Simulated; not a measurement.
Consider AlAs in the wurtzite structure (space group P6_3mc, No. 186; a = 4.041 Å, c = 6.644 Å; a model cell, its experimental status unchecked). Axes: x lies along a and z along c of the hexagonal cell.

(Cell as relaxed with PBE.)

Levels (PAW): PBE (420 eV, scalar-relativistic without spin-orbit coupling); PBEsol (420 eV, scalar-relativistic without spin-orbit coupling).

Each level relaxes its own structure.

| base | PBE | PBEsol |
|---|---|---|
| volume per atom | 23.49 Å³ | 22.84 Å³ |
| lattice parameter a | 7.637 bohr | 7.565 bohr |
| band gap | 1.70 eV | 1.64 eV |

Now apply this change: uniaxial stress, 2 GPa compression along z, with the cell and atoms free to relax against it.

```
quantity                             PBE  PBEsol
------------------------------  --------  ------
volume per atom                 23.27 Å³     ___
secant Young's modulus along z   130 GPa     ___
```

Task: Predict the PBEsol column.

Result: 
- volume per atom, PBEsol: 22.64 Å³
- secant Young's modulus along z, PBEsol: 130 GPa

PBE's volume per atom lies 0.637 Å³ above PBEsol's (2.8 %); the two agree on the secant Young's modulus along z. Neither level is exact; PBEsol is the comparison here, not a measurement.

Load acts through the strain it causes; cell and atoms are relaxed under it. Stability under load was not tested beyond the relaxation. This is not the structure that AlAs has at room temperature and ambient pressure.
